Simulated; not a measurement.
Take MgS in the rock salt structure (space group Fm-3m, No. 225; a = 5.230 Å) as the base.

The other end (x = 1) is MgSe in the rock salt structure (space group Fm-3m, No. 225): 20.89 Å³/atom, gap 1.77 eV.

Level of theory: PBE/PAW, no spin-orbit coupling.

The change: Se replaces 50.0 % of the S, ordered in a cell of 8 atoms (starting symmetry Pmmn) and fully relaxed.

Starting cell:

```
Mg2SeS
1.0
    0.00000    -2.68627    -2.68627
   -5.37254     0.00000     0.00000
    0.00000     5.37254    -5.37254
S Se Mg
2 2 4
Direct
  0.00000   0.00000   0.00000
  0.50000   0.50000   0.75000
  0.00000   0.00000   0.50000
  0.50000   0.50000   0.25000
  0.00000   0.50000   0.00000
  0.50000   0.00000   0.75000
  0.00000   0.50000   0.50000
  0.50000   0.00000   0.25000
```

Question: What happens to the mixing energy and gap character?

Answer: The mixing energy comes out as +11 meV/atom; the gap character (in this cell's own zone, which can be folded) comes out as indirect, Z → X.

These are small ordered cells, not random alloys; other orderings at the same x differ. Whether these cells are dynamically stable was not tested. k-point labels follow each cell's own Brillouin zone.
